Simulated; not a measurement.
Band structure of LiTaO3 (R3c, 10 atoms in the cell).

```xyz
10
Lattice="2.5670 1.4820 4.6054 -2.5670 1.4820 4.6054 0.0000 -2.9641 4.6054" Properties=species:S:1:pos:R:3 pbc="T T T"
Li     0.0000     0.0000     9.9032
Li     0.0000     0.0000     2.9951
Ta     0.0000     0.0000     0.0075
Ta     0.0000     0.0000     6.9157
O      1.0007     1.3260     5.9617
O     -1.6487     0.2037     5.9617
O      0.6480    -1.5296     5.9617
O     -0.6480     1.4345     8.2644
O      1.5663    -0.1561     8.2644
O     -0.9183    -1.2784     8.2644
```

Method of the run: PBEsol with spin-orbit coupling, PAW files made with PBE (plane waves).

Settings: basis.ecutwfc = 420 eV; kpoints.mp_grid.grid = 8 8 8; kpoints.mp_grid.shift = 0.5 0.5 0.5; hamiltonian.xc = pbesol; hamiltonian.pseudopotentials = {kind: paw_fr}; magnetization.noncollinear = true; magnetization.spin_orbit = true; scf.occupations.method = fixed; kpoints.band_path.path = [[0.0, 0.0, 0.0], [0.5, 0.0, 0.0], [0.5, 0.2357052, -0.2357052]]; kpoints.band_path.npoints = 10.

The starting cell comes from a database of computed structures (which also holds hypothetical and non-ambient phases and stackings), without a prior relaxation at this level.

Problem. Predict the gap along the standard path and the places of the band edges.

Solution. The gap along the path is 3.74 eV, direct at Γ to within 0.01 eV.

Levels in eV from the top of the valence band on the path, bands 65 to 72:
```
point     65     66     67     68    69    70    71    72
-----  -----  -----  -----  -----  ----  ----  ----  ----
Γ      -0.03  -0.03   0.00   0.00  3.74  3.74  3.85  3.85
L      -0.24  -0.24  -0.22  -0.22  4.51  4.51  4.60  4.60
B1     -0.32  -0.32  -0.28  -0.28  4.24  4.24  4.45  4.45
```

The net moment of the cell came out as 0.00 μB.

Keys are those of the program.
